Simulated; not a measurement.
**Element substitutions in SiC**

Start from SiC in the wurtzite structure (space group P6_3mc, No. 186; a = 3.075 Å, c = 5.049 Å).

Each row replaces one element on all its sites; cell and atoms are relaxed from the symmetric wurtzite positions, so the symmetry can rise but not fall.

Method: Kohn–Sham DFT with the r2SCAN functional, run with PAW and 500 eV plane waves, no SOC, earlier PAW set.

Problem. Only one of these changes the space group of the base. Which?
A) C → S
B) C → Be
C) Si → Pb

Solution. B, C → Be. Computed: Si → Pb: P6_3mc (No. 186); C → Be: P6_3/mmc (No. 194); C → S: P6_3mc (No. 186)

Whether these cells are dynamically stable was not tested. As relaxed here, PbC, BeSi and SiS are hypothetical phases, not in the database extracts checked. The final runs are not spin-polarised. BeSi left the wurtzite structure: each atom has five unlike neighbours instead of four. SiS kept its space group but changed shape markedly on relaxing, and may also have left the parent's structure type.
